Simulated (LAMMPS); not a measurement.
Pressure dependence of Au (fcc) at 800 K, from the crystal.

All values are model results, not measurements: classical MD, pair style meam, file library.meam (library.meam-Au) (LAMMPS).

```json
[
 {"P (GPa)": "0", "state": "crystal; no diffusion seen in 30 ps", "volume": "16.9876 ± 0.0004 Å³/atom", "coordination number": "12.0 (counted to 3.50 Å)"},
 {"P (GPa)": "2", "state": "crystal; no diffusion seen in 30 ps", "volume": "16.7662 ± 0.0005 Å³/atom", "coordination number": "12.0 (counted to 3.46 Å)"},
 {"P (GPa)": "5", "state": "crystal; no diffusion seen in 30 ps", "volume": "16.4578 ± 0.0009 Å³/atom", "coordination number": "12.0 (counted to 3.46 Å)"}
]
```

Caution: the potential MEAM library.meam-Au is a first-neighbour MEAM set with a 4 Å cutoff, used here without a parameter file and away from the static properties it was fitted to.

Caution (all rows): a run this short can hold a crystal over, or a liquid under, the potential's own melting point, which these runs don't give.

Estimate the isothermal bulk modulus at zero pressure. A parabola P(ln V) through the three points gives −dP/d ln V = 150 GPa at zero pressure.

States go by the mean squared displacement: a species diffuses where it passes 1.5 Å², still rises and gives D over 1e-6 cm²/s; a crystal has left its structure where atoms lie 0.35 Å off their sites on average or a cubic box changes its shape by 3 %, or the axial ratios of another lie 8 % off the starting cell's, which the potential's own relaxation can also do.

The ± values are statistical; the model's systematic error is not in them.
